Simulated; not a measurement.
Levels about the gap of amorphous Si24O51Sc2 (77 atoms in a cell of 1152 Å³, 2.28 g/cm³; zone centre alone, so wide bands show as single levels with stretches between that a denser mesh fills), at the geometry that PBE relaxed, where it gives 0.7 GPa on a denser mesh. Exact exchange is cut at the faces of this small cell, which leaves a finite-size error. The participation number counts the atoms over which a state spreads; weights are charges in smoothed Voronoi cells. The levels come from a single point, so bond lengths are those of that geometry. Method of the levels: HSE06, scalar-relativistic without spin-orbit coupling. Sampling: the zone centre alone; Fermi-Dirac width 0.02 eV; no spin polarisation. At PBE the levels at both edges of the gap are localised (band-tail or defect states), and the nearest spread-out levels lie 6.5 eV apart at the zone centre.

Preparation: random packing, a CHGNet melt and quench, and a DFT relaxation. O atoms were pushed apart under 1.9 Å during the dynamics, to hinder bonds among them. The hot cell started wider than the set density and was brought back towards it in steps. It is the lowest in DFT energy of 2 quenches. It is a model cell: composition and starting density were chosen by hand, and all elements were melted together. No dispersion term was used. Its density started from a set value of 2.28 and ended at 2.28 g/cm³. Cooling (nominally 480 K/ps over its main leg) ran many orders faster than in experiment, which tends to leave more defects and strain. One small periodic cell is one sample of the glass; other quenches scatter about these values. The volume was held where the preparation left it and the shape relaxed, at a PBE pressure of 0.7 GPa. Stress components on the final sampling reach 0.7 GPa.

```
E - E(highest filled), eV  filling  participation number        largest on  weight O  weight Sc  weight Si
-------------------------  -------  --------------------  ----------------  --------  ---------  ---------
-0.80                       filled                   9.6   O, 2 neighbours      0.94       0.02       0.03
-0.69                       filled                  12.5   O, 2 neighbours      0.95       0.02       0.03
-0.68                       filled                   8.7   O, 2 neighbours      0.94       0.02       0.03
-0.50                       filled                   5.8   O, 2 neighbours      0.93       0.03       0.03
-0.46                       filled                   5.3   O, 2 neighbours      0.94       0.02       0.04
-0.29                       filled                   3.9   O, 2 neighbours      0.94       0.02       0.03
0.00                        filled                   3.0   O, 2 neighbours      0.95       0.02       0.03
6.07                         empty                   7.4  Sc, 4 neighbours      0.52       0.37       0.11
6.64                         empty                   5.7  Sc, 4 neighbours      0.41       0.47       0.12
6.82                         empty                   3.1  Sc, 4 neighbours      0.25       0.70       0.05
7.07                         empty                   3.6  Sc, 5 neighbours      0.27       0.68       0.05
7.14                         empty                   2.9  Sc, 4 neighbours      0.24       0.72       0.04
7.28                         empty                   4.2  Sc, 5 neighbours      0.27       0.67       0.05
7.41                         empty                   3.3  Sc, 5 neighbours      0.26       0.67       0.07
```

Most localised among these is the empty level at +7.14 eV, on a Sc atom, which has 4 neighbours (O 1.91 Å, O 1.94 Å, O 1.95 Å, O 2.31 Å).
